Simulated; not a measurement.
## A computed series for V: response to strain

The reference is V in the bcc (W type) structure (space group Im-3m, No. 229; relaxed with 0.1 eV smearing).

```
V
1.0
   -1.49942     1.49942     1.49942
    1.49942    -1.49942     1.49942
    1.49942     1.49942    -1.49942
V
1
Direct
  0.00000   0.00000   0.00000
```

Cartesian axes are those of the cell as printed.

Strains are applied to the cell and any free atomic positions relax; under biaxial strain the out-of-plane vector relaxes too.

The values are results of PBE (PAW; 420 eV plane waves; no spin-orbit coupling), earlier PAW set, not measurements.

Candidates:
(a) biaxial strain +1.11 %, plane normal [001], relaxed out of plane
(b) strain tensor (xx, yy, zz, yz, xz, xy) = (−0.80, +0.26, +2.25, +1.01, −0.34, +0.72) %
(c) uniaxial strain ε_zz = +0.91 %
(d) uniaxial strain ε_yy = +1.32 %

Notes on the quantities. energy relative to the base: free energy F.

Task: Order them by energy relative to the base, highest first.

Result: (b) strain tensor (xx, yy, zz, yz, xz, xy) = (−0.80, +0.26, +2.25, +1.01, −0.34, +0.72) % (+5.1 meV/atom), (a) biaxial strain +1.11 %, plane normal [001], relaxed out of plane (+2.6 meV/atom), (d) uniaxial strain ε_yy = +1.32 % (+1.9 meV/atom), (c) uniaxial strain ε_zz = +0.91 % (+0.9 meV/atom)

Stability against distortions was not tested. Seeded moments were not kept for the base. All final runs are without spin polarisation.
